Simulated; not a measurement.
MoS2, element substitutions

The reference is MoS2 in the 3R-MoS2 type structure (space group R3m, No. 160; a = 3.1156 Å, c = 17.3564 Å (hexagonal axes); layered, stacked along the Cartesian z axis).

Each row replaces one element on all its sites; cell and atoms are relaxed.

Levels (PAW): PBEsol-D3(BJ) (420 eV, scalar-relativistic without spin-orbit coupling); r2SCAN (500 eV, no SOC).

Band gaps by level, all at the geometries relaxed with PBEsol-D3(BJ):

| case | PBEsol-D3(BJ) | r2SCAN |
|---|---|---|
| base | 0.50 eV | 0.65 eV |
| Mo → W | 0.67 eV | (withheld) |
| S → Pt | zero | zero |

### Question
Some entries are withheld; estimate them.

### Answer

- Mo → W, r2SCAN: 0.82 eV

Single points use the geometry relaxed with PBEsol-D3(BJ). With W present, leaving out spin-orbit coupling can change the band edges. Whether these cells are dynamically stable was not tested. As relaxed here, MoPt2 is a hypothetical phase, not in the database extracts checked. The final runs are not spin-polarised. MoPt2 changed shape or symmetry markedly on relaxing and may have left the parent's structure type.
